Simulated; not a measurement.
Starting structure for the (110) surface of germanium, CH3 on every dangling bond (bottom of the slab: built like the top, H on every dangling bond, free).

```yaml
crystal:
  lattice:
    - [4.07294, 0.00000, 0.00000]
    - [0.00000, 5.76000, 0.00000]
    - [0.00000, 0.00000, 32.50000]
  atoms:
    - { symbol: Ge, position: [0.00000, 0.00000, 0.29255] }
    - { symbol: Ge, position: [0.50000, 0.75000, 0.29255] }
    - { symbol: Ge, position: [0.50000, 0.50000, 0.35521] }
    - { symbol: Ge, position: [0.00000, 0.25000, 0.35521] }
    - { symbol: Ge, position: [0.00000, 0.00000, 0.41787] }
    - { symbol: Ge, position: [0.50000, 0.75000, 0.41787] }
    - { symbol: Ge, position: [0.50000, 0.50000, 0.48053] }
    - { symbol: Ge, position: [0.00000, 0.25000, 0.48053] }
    - { symbol: Ge, position: [0.00000, 0.00000, 0.54319] }
    - { symbol: Ge, position: [0.50000, 0.75000, 0.54319] }
    - { symbol: Ge, position: [0.50000, 0.50000, 0.60585] }
    - { symbol: Ge, position: [0.00000, 0.25000, 0.60585] }
    - { symbol: Ge, position: [0.00000, 0.00000, 0.66851] }
    - { symbol: Ge, position: [0.50000, 0.75000, 0.66851] }
    - { symbol: H, position: [0.00000, 0.15737, 0.25311] }
    - { symbol: H, position: [0.50000, 0.59263, 0.25311] }
    - { symbol: C, position: [0.00000, 0.13666, 0.72374] }
    - { symbol: H, position: [0.02577, 0.99955, 0.74683] }
    - { symbol: H, position: [0.20498, 0.25837, 0.72671] }
    - { symbol: H, position: [0.76924, 0.22946, 0.72896] }
    - { symbol: C, position: [0.50000, 0.61334, 0.72374] }
    - { symbol: H, position: [0.50486, 0.75127, 0.74689] }
    - { symbol: H, position: [0.27860, 0.50839, 0.72802] }
    - { symbol: H, position: [0.71654, 0.50295, 0.72759] }
```

Method: PBE (plane waves to 420 eV, PAW).

Set-up: 24 atoms, 16.0 Å thick at the start with caps and adatoms; mesh 7x5x1; 0.025 eV smearing; dipole correction on; 2 atoms held, the rest relaxed; no symmetry held; no spin, no spin-orbit, no U. Held atoms (counted from 1): 7, 8.

Task: Which atoms move most when this structure relaxes, how far, and what energy is gained?

Result: the energy falls by 0.25 eV. It is one candidate, not shown to be the stable structure of the face. Moves over a fifth of the largest (Å, atoms counted from 1):

```
atom     Δx     Δy     Δz
----  -----  -----  -----
H23   -0.12   0.51   0.14
H20   -0.09  -0.44   0.11
H22    0.42   0.07  -0.14
H18    0.33  -0.07  -0.14
H24   -0.29  -0.18  -0.09
H19   -0.24   0.11  -0.06
Ge13   0.02  -0.04  -0.12
Ge14   0.02   0.04  -0.12
C21    0.00   0.10  -0.05
```

Path of the relaxation:

| step | E − E_final (eV) | largest force component (eV/Å) |
|---|---|---|
| 1 | 0.252 | 0.726 |
| 4 | 0.012 | 0.185 |
| 6 | 0.005 | 0.010 |
| 10 | 0.004 | 0.056 |
| 12 | 0.002 | 0.093 |
| 14 | 0.001 | 0.004 |
| 16 | 0.000 | 0.049 |
| 18 | 0.000 | 0.016 |
